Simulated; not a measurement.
Response to strain in GaAs

Take GaAs in the zinc blende structure (space group F-43m, No. 216; a = 5.746 Å) as the base. Axes: x, y, z lie along the cube axes.

Strains are applied to the cell and any free atomic positions relax; under biaxial strain the out-of-plane vector relaxes too.

Calculations: unnamed code, PBE, PAW, cutoff 420 eV, scalar-relativistic without spin-orbit coupling.

Notes on the quantities. in-plane stress: mean in-plane stress (compression positive); energy relative to the base: free energy F.

| change | out-of-plane strain | in-plane stress | energy relative to the base | band gap |
|---|---|---|---|---|
| base | – | – | 0 meV/atom | 0.16 eV |
| biaxial strain −2.08 %, plane normal [111], relaxed out of plane | +0.89 % | +3.3 GPa | +9.7 meV/atom | 0.30 eV |
| biaxial strain −1.67 %, plane normal [111], relaxed out of plane | +0.71 % | +2.6 GPa | (withheld) | 0.28 eV |
| biaxial strain −1.25 %, plane normal [111], relaxed out of plane | +0.52 % | +1.9 GPa | +3.4 meV/atom | 0.26 eV |
| biaxial strain −0.83 %, plane normal [111], relaxed out of plane | +0.34 % | +1.2 GPa | +1.5 meV/atom | 0.23 eV |
| biaxial strain −0.42 %, plane normal [111], relaxed out of plane | (withheld) | +0.6 GPa | +0.4 meV/atom | 0.19 eV |
| biaxial strain +0.83 %, plane normal [111], relaxed out of plane | -0.33 % | -1.1 GPa | (withheld) | 0.06 eV |
| biaxial strain +1.25 %, plane normal [111], relaxed out of plane | – | – | +3.2 meV/atom | zero |
| biaxial strain +2.08 %, plane normal [111], relaxed out of plane | -0.82 % | -2.7 GPa | +8.6 meV/atom | 0.06 eV |
| biaxial strain +2.50 %, plane normal [111], relaxed out of plane | -0.98 % | -3.2 GPa | +12 meV/atom | 0.06 eV |

Question: Complete the table.

Answer: 
- biaxial strain −1.67 %, plane normal [111], relaxed out of plane, energy relative to the base: +6.2 meV/atom
- biaxial strain −0.42 %, plane normal [111], relaxed out of plane, out-of-plane strain: +0.17 %
- biaxial strain +0.83 %, plane normal [111], relaxed out of plane, energy relative to the base: +1.4 meV/atom

Whether these cells are dynamically stable was not tested. The final runs are not spin-polarised. Gaps under 0.05 eV, about the width of the smearing, are given as zero. A zero or small gap of GaAs can be the functional's error rather than a property of the material.
